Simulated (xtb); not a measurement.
xtb 6.7.1, GFN2-xTB: In(Cl)3(OMe2) (COC.[Cl][In]([Cl])[Cl]), 13 atoms. The geometry is a generated start, not checked to be a minimum at this level.

```
Property                   Value
-----------------  -------------
run flags                 --grad
method                  GFN2-xTB
--acc                1 (default)
--etemp (K)        300 (default)
basis functions               58
valence electrons             44
```

```xyz
13

In     0.0625     1.9883     0.7933
Cl     2.3024     2.4948     0.6474
Cl    -0.8989     1.6833     2.8651
Cl    -1.3345     2.4860    -0.9844
C      0.6865    -0.5786    -1.2379
O      0.3550    -0.4239     0.1315
C     -0.6841    -1.2904     0.5434
H     -0.1703    -0.3471    -1.8800
H      1.4973     0.1221    -1.4453
H      1.0255    -1.6027    -1.4267
H     -0.3790    -2.3339     0.4052
H     -1.6085    -1.1006    -0.0157
H     -0.8542    -1.0972     1.6041
```

One run each on 1 thread. Values of broydamp tried: 0.02, 0.05, 0.1, 0.2, 0.4 (default), 0.6, 0.8, 1.

### Question
Which value of broydamp needs the fewest SCC iterations, and what happens away from it?

### Answer
Fewest SCC iterations, within one of each other: 0.4 (default) with 13, 0.6 with 13, 0.8 with 13, 1 with 14. The count rises to 22 at 0.02. All converge to one solution.

```tsv
broydamp	SCC iterations	end
0.02	22	same solution
0.05	20	same solution
0.1	17	same solution
0.2	15	same solution
0.4 (default)	13	same solution
0.6	13	same solution
0.8	13	same solution
1	14	same solution
```
